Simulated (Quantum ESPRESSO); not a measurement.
Worked example: self-consistent single point of Mg7Sc (P1, 8 atoms in the cell) in Quantum ESPRESSO.

Level of theory: PBEsol, PseudoDojo standard norm-conserving (PBESOL) pseudopotentials (plane waves; Quantum ESPRESSO).

```xyz
8
Lattice="0.0000 4.5077 4.5077 4.5077 0.0000 4.5077 4.5077 4.5077 0.0000" Properties=species:S:1:pos:R:3 pbc="T T T"
Mg     4.5062     4.5169     4.4858
Mg     2.2408     2.2416     0.0365
Mg     2.2585     2.2389     4.5241
Mg    -0.0079     2.2389     2.2285
Mg     4.4998     2.2645     2.2448
Mg     2.1976    -0.0054     2.2622
Mg     2.3191     4.5422     2.2549
Sc     0.0166    -0.0070    -0.0061
```

Reference input (self-consistent single point, DFT, PBEsol, plane waves, PseudoDojo standard norm-conserving (PBESOL) pseudopotentials): ecutwfc = 85 Ry; occupations = smearing; smearing = gaussian; degauss = 0.0099958 Ry; potentials = {Mg: Mg.upf, Sc: Sc.upf}; K_POINTS = automatic 3 3 3 1 1 1; conv_thr = 1e-11 Ry; mixing_beta = 0.4. This run's input differs from it in these lines:

```diff
@@ -15,2 +15,3 @@
   degauss = 0.0099958
+  nosym = .true.
 /
```

The program printed (abridged):

```
     Self-consistent Calculation

     iteration #  1     ecut=    85.00 Ry     beta= 0.40

     Threshold (ethr) on eigenvalues was too large:
     Diagonalizing with lowered threshold

     total energy              =    -926.82149725 Ry
     estimated scf accuracy    <       0.25552091 Ry

     iteration #  2     ecut=    85.00 Ry     beta= 0.40

     total energy              =    -926.88954961 Ry
     estimated scf accuracy    <       0.42574832 Ry

     iteration #  3     ecut=    85.00 Ry     beta= 0.40

     total energy              =    -926.90760206 Ry
     estimated scf accuracy    <       0.02958532 Ry

   [... 10 blocks of this kind left out ...]

     iteration # 14     ecut=    85.00 Ry     beta= 0.40

     total energy              =    -926.92245737 Ry
     estimated scf accuracy    <          1.1E-10 Ry

     iteration # 15     ecut=    85.00 Ry     beta= 0.40
     End of self-consistent calculation

     the Fermi energy is     5.9345 ev

!    total energy              =    -926.92245737 Ry
     estimated scf accuracy    <          5.5E-12 Ry
     smearing contrib. (-TS)   =      -0.00543628 Ry
     internal energy E=F+TS    =    -926.91702108 Ry

     convergence has been achieved in  15 iterations

     Forces acting on atoms (cartesian axes, Ry/au):

     atom    1 type  1   force =    -0.00012389   -0.00035865    0.00656965
     atom    2 type  1   force =     0.00199631    0.00310777   -0.00318041
     atom    3 type  1   force =    -0.00047865    0.00169764   -0.00378902
     atom    4 type  1   force =     0.00187695    0.00603737    0.00349106
     atom    5 type  1   force =     0.00036497   -0.00446119    0.00152538
   [... lines left out ...]

     Total force =     0.018822     Total SCF correction =     0.000001

          total   stress  (Ry/bohr**3)                   (kbar)     P=       -0.44
  -0.00000238   0.00004056   0.00003978           -0.35        5.97        5.85
   0.00004056  -0.00000353   0.00003847            5.97       -0.52        5.66
   0.00003978   0.00003847  -0.00000297            5.85        5.66       -0.44

   JOB DONE.
```

The run converged in 15 iterations. Against the reference run the free energy is nearly the same (within 1 meV/atom), the pressure stays at -0.04 GPa and the largest force goes from 0.244 to 0.254 eV/Å. The shear stresses change far more, from at most 0.23 kbar in size to about 6 kbar. This is an artefact of the k-mesh: the displaced crystal has no symmetry to lose, but with `nosym` the run uses only the 14 points of the shifted 3×3×3 mesh, which lacks the cubic symmetry of the lattice, while the reference run uses 56 points.

The starting cell comes from a database of computed structures (which also holds hypothetical and non-ambient phases and stackings), without a prior relaxation at this level. Its atoms were displaced at random from the sites of space group no. 225.

Cost on one core of a shared machine: roughly 5 min.
